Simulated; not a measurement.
## A computed series for BN: response to strain

Take BN in the zinc blende structure (space group F-43m, No. 216; a = 3.625 Å) as the base. Axes: x, y, z lie along the cube axes.

Strains are applied to the cell and any free atomic positions relax; under biaxial strain the out-of-plane vector relaxes too.

Level of theory: PBE, no spin-orbit coupling.

Candidates:
(a) biaxial strain −1.25 %, plane normal [111], relaxed out of plane
(b) biaxial strain +0.42 %, plane normal [111], relaxed out of plane
(c) biaxial strain +1.67 %, plane normal [111], relaxed out of plane

Notes on the quantities. energy relative to the base: free energy F.

Task: Order them by energy relative to the base, highest first.

Result: (c) biaxial strain +1.67 %, plane normal [111], relaxed out of plane (+10 meV/atom), (a) biaxial strain −1.25 %, plane normal [111], relaxed out of plane (+6.1 meV/atom), (b) biaxial strain +0.42 %, plane normal [111], relaxed out of plane (+0.7 meV/atom)

No phonon test of stability was made.
